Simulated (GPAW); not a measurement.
**Input and output of a self-consistent single point for Sr2Sb (I4/mmm, 6 atoms in the cell) (GPAW)**

Method: PBEsol, GPAW PAW datasets PBEsol (made by gpaw-setup) (plane waves; GPAW 25.7.0).

Input:

```python
from ase import Atoms
from ase.units import GPa
from gpaw import GPAW, PW, FermiDirac

atoms = Atoms(['Sr', 'Sr', 'Sr', 'Sr', 'Sb', 'Sb'],
              cell=[[-2.529630, 2.529630, 8.925476],
                    [2.529630, -2.529630, 8.925476],
                    [2.529630, 2.529630, -8.925476]],
              scaled_positions=[[0.000000, 0.500000, 0.500000],
                                [0.500000, 0.000000, 0.500000],
                                [0.321910, 0.321910, 0.000000],
                                [0.678090, 0.678090, 0.000000],
                                [0.134670, 0.134670, 0.000000],
                                [0.865330, 0.865330, 0.000000]],
              pbc=True)

calc = GPAW(mode=PW(600),
            xc='PBEsol',
            kpts={'size': (4, 4, 4), 'gamma': True},
            occupations=FermiDirac(0.1),
            nbands=-14,
            symmetry={'symmorphic': False, 'tolerance': 0.0005},
            maxiter=100,
            txt='-')

atoms.calc = calc

energy = atoms.get_potential_energy()
print('Energy (eV):', round(energy, 6))
forces = atoms.get_forces()
print('Forces (eV/Ang):')
print(forces.round(5))
stress = atoms.get_stress()
print('Stress (GPa, Voigt):', (stress / GPa).round(4))
```

Output (repeated stretches shortened):

```
Input parameters:
  kpts: {gamma: True,
         size: (4, 4, 4)}
  maxiter: 100
  mode: {ecut: 600.0,
         name: pw}
  nbands: -14
  occupations: {fixmagmom: False,
                name: fermi-dirac,
                width: 0.1}
  symmetry: {symmorphic: False,
             tolerance: 0.0005}
  xc: PBEsol

species:
  Sr:
    name: Strontium
    Z: 38.0
    valence: 10
    core: 28
    charge: 0.0
    file: Sr.PBEsol.gz

    # Using partial waves for Sr as LCAO basis

  Sb:
    name: Antimony
    Z: 51.0
    valence: 15
    core: 36
    charge: 0.0
    file: Sb.PBEsol.gz

    # Using partial waves for Sb as LCAO basis

Reference energy: -698187.909504  # eV

Spin-paired calculation

Convergence criteria:
 Maximum [total energy] change in last 3 cyles: 0.0005 eV / valence electron
 Maximum integral of absolute [dens]ity change: 0.0001 electrons / valence electron
 Maximum integral of absolute [eigenst]ate change: 4e-08 eV^2 / valence electron
 Maximum number of scf [iter]ations: 100

Symmetries present (total): 16
Symmetries with fractional translations: 0
64 k-points: 4 x 4 x 4 Monkhorst-Pack grid + [1/8,1/8,1/8]
13 k-points in the irreducible part of the Brillouin zone
       k-points in crystal coordinates                weights
   0:     0.00000000    0.00000000    0.00000000          1/64
   1:     0.25000000   -0.25000000    0.00000000          4/64
   2:     0.25000000   -0.25000000    0.25000000          4/64
   [... 7 lines left out ...]
          ...
  12:     0.50000000    0.50000000    0.50000000          1/64

Wave functions: Plane wave expansion
  Cutoff energy: 600.000 eV
  Number of coefficients (min, max): 7571, 7642
  Pulay-stress correction: 0.000000 eV/Ang^3 (de/decut=0.000000)

Occupation numbers: Fermi-Dirac:
  width: 0.1000  # eV

Eigensolver

Densities:
  Coarse grid: 56*56*56 grid
  Fine grid: 112*112*112 grid
  Total Charge: 0.000000

Density mixing:
  Method: separate
  Backend: pulay
  Linear mixing parameter: 0.05
  old densities: 5
  Damping of long wavelength oscillations: 50

Hamiltonian:
  XC and Coulomb potentials evaluated on a 112*112*112 grid
  External potential:
    NoExternalPotential

XC parameters: PBEsol with 2 nearest neighbor stencil

Number of atoms: 6
Number of atomic orbitals: 38
Number of bands in calculation: 49
Number of valence electrons: 70
Bands to converge: occupied

Density initialized from atomic densities
  38 bands from LCAO basis set
  11 bands from random numbers

Atomic positions and initial magnetic moments

Positions:
   0 Sr     2.529630    0.000000    0.000000    ( 0.0000,  0.0000,  0.0000)
   1 Sr     0.000000    2.529630    0.000000    ( 0.0000,  0.0000,  0.0000)
   2 Sr    -0.000000    0.000000    5.746400    ( 0.0000,  0.0000,  0.0000)
   3 Sr    -0.000000    0.000000   12.104552    ( 0.0000,  0.0000,  0.0000)
   4 Sb     0.000000   -0.000000    2.403988    ( 0.0000,  0.0000,  0.0000)
   5 Sb    -0.000000    0.000000   15.446964    ( 0.0000,  0.0000,  0.0000)

Unit cell:
           periodic     x           y           z      points  spacing
  1. axis:    yes   -2.529630    2.529630    8.925476    56     0.0869
  2. axis:    yes    2.529630   -2.529630    8.925476    56     0.0869
  3. axis:    yes    2.529630    2.529630   -8.925476    56     0.0639

  Lengths:   9.615726   9.615726   9.615726
  Angles:  149.495133 149.495133  43.683001

Effective grid spacing dv^(1/3) = 0.1092

     iter     time        total  log10-change:
                         energy   eigst   dens
iter:   1 --:--:--   -22.652161
iter:   2 --:--:--   -22.789345   -0.46  -1.33
iter:   3 --:--:--   -22.447607   -1.02  -1.37
iter:   4 --:--:--   -22.471718   -1.59  -1.62
iter:   5 --:--:--   -22.511715   -2.00  -1.73
iter:   6 --:--:--   -22.441937   -3.13  -1.83
iter:   7 --:--:--   -22.420384   -2.66  -1.97
iter:   8 --:--:--   -22.413874c  -3.53  -2.37
iter:   9 --:--:--   -22.412507c  -4.92  -2.77
iter:  10 --:--:--   -22.411305c  -4.29  -2.92
iter:  11 --:--:--   -22.411142c  -5.37  -3.46
iter:  12 --:--:--   -22.411125c  -6.50  -3.68
iter:  13 --:--:--   -22.411116c  -6.74  -3.70
iter:  14 --:--:--   -22.411107c  -6.16  -3.75
iter:  15 --:--:--   -22.411118c  -6.96  -3.77
iter:  16 --:--:--   -22.411118c  -7.60c -3.77
iter:  17 --:--:--   -22.411110c  -7.15  -3.78
iter:  18 --:--:--   -22.411087c  -6.92  -3.91
iter:  19 --:--:--   -22.411091c  -7.31  -4.51c
iter:  20 --:--:--   -22.411088c  -8.45c -4.50c

Converged after 20 iterations.

Dipole moment: (-0.000000, -0.000000, 0.000000) |e|*Ang

Energy contributions relative to reference atoms: (reference = -698187.909504)

Kinetic:         -5.571341
Potential:      +11.968220
External:        +0.000000
XC:             -28.290106
Entropy (-ST):   -0.065854
Local:           -0.484934
SIC:             +0.000000
--------------------------
Free energy:    -22.444015
Extrapolated:   -22.411088

Showing only first 2 kpts
 Kpt  Band  Eigenvalues  Occupancy
  0    33      4.23875    1.99998
  0    34      4.23876    1.99998
  0    35      5.82724    0.02767
  0    36      6.15495    0.00106

  1    33      3.68332    2.00000
  1    34      4.88613    1.98840
  1    35      6.05049    0.00301
  1    36      6.23352    0.00048

Fermi level: 5.40058

Gap: 0.171 eV
Transition (v -> c):
  (s=0, k=8, n=34, [0.50, 0.25, 0.25]) -> (s=0, k=10, n=35, [0.50, 0.50, 0.00])
Direct/indirect transitions are different
Direct gap: 0.342 eV
Transition at: (s=0, k=10, n=34, [0.50, 0.50, 0.00])
Energy (eV): -22.411088

Forces in eV/Ang:
  0 Sr    0.00000    0.00000    0.00000
  1 Sr   -0.00000    0.00000   -0.00000
  2 Sr    0.00000    0.00000   -0.02474
  3 Sr    0.00000    0.00000    0.02474
  4 Sb   -0.00000    0.00000   -0.06844
  5 Sb    0.00000   -0.00000    0.06844

Stress tensor:
     0.007902    -0.000000    -0.000000
    -0.000000     0.007902     0.000000
    -0.000000     0.000000     0.009488
Stress (GPa, Voigt): [ 1.266   1.266   1.5201  0.     -0.     -0.    ]
```

The run converged in 20 iterations. GPAW prints stress with tension positive.

The starting cell comes from a database of computed structures (which also holds hypothetical and non-ambient phases and stackings), without a prior relaxation at this level. Its lattice was rescaled by a random factor within 2.5 % of one. Spin-orbit coupling is off. The run gives no clean gap (levels at the Fermi energy touch, overlap or are partly filled at this smearing), which alone does not show that the compound is a metal. The log's line on a gap gives a spacing of levels on this mesh, which the program prints for metals too.

Cost on one core of a shared machine: roughly 4 min.
